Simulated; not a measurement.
We consider CsCl-type AlPd (structure not from a measured cell), described by PBEsol (PAW).

Run with plane-wave cutoff 520 eV, 18×18×18 k mesh, Fermi–Dirac smearing 0.05 eV, scalar-relativistic PAW data made under PBE.

Cell (relaxed at this level):

```cif
data_AlPd
_chemical_formula_sum 'Al1 Pd1'
_space_group_name_H-M_alt 'P 1'
_space_group_IT_number 1
_cell_length_a 3.04206
_cell_length_b 3.04206
_cell_length_c 3.04206
_cell_angle_alpha 90.000
_cell_angle_beta 90.000
_cell_angle_gamma 90.000
loop_
_space_group_symop_operation_xyz
  'x, y, z'
loop_
_atom_site_label
_atom_site_type_symbol
_atom_site_fract_x
_atom_site_fract_y
_atom_site_fract_z
_atom_site_occupancy
Al1 Al 0.00000 0.00000 0.00000 1
Pd1 Pd 0.50000 0.50000 0.50000 1
```

Question: Give the computed bulk modulus B0.

Answer: 
- bulk modulus B0: 171 GPa

The run finds no gap.

Note: the bulk modulus is −V dP/dV from two relaxed cells at ±2 % in volume; the relaxation could not lower the start's symmetry, so the cell can be a saddle point above a distorted one.
